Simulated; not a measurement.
Au on the 1x1 (10-10) surface of wurtzite AlN (cut with top plane Al + N), one in a 2x1 cell, started at the site 'top Al #2'

Host crystal: wurtzite AlN, with a band gap (PBE, scalar-relativistic without spin-orbit coupling).

Method: PBE (plane waves to 420 eV, PAW).

Set-up: 33 atoms, 8.9 Å thick at the start under the adsorbate (thin: gaps and levels are the slab's own); mesh 3x4x1; 0.01 eV smearing; dipole correction on; 16 atoms held, the rest relaxed; held to the start's symmetry, so lower structures may exist; spin-polarised, ending with about 0.5 μB a cell, a value that depends on the mesh; orders that need a larger cell were not tried, no spin-orbit, no U, no dispersion correction. The slab shows no gap over 0.04 eV on its mesh. At the end it is bonded to 2 Al. In PBE this state lies 0.45 eV over the lowest of the starts that converged ('hollow Al').

- adsorption energy against an atom of fcc Au: 1.43 eV
- work function of the top face: 5.38 eV
- change of the step from the bottom to the top vacuum level, against the clean slab: -0.13 eV
- energy released by relaxation: 0.92 eV
- height of the binding atom over the mean of the host atoms within 0.3 Å of the top one: 1.929 Å
- nearest host atoms of the binding atom: Al at 2.62 Å, Al at 2.62 Å, N at 2.88 Å
- largest move of a host atom: 0.22 Å
- note: in the relaxation the adsorbate left its starting site by 1.6 Å
- cost: around 19 core-minutes (rough)

A negative adsorption energy means that the adsorbate is more stable on the surface than in its reference.
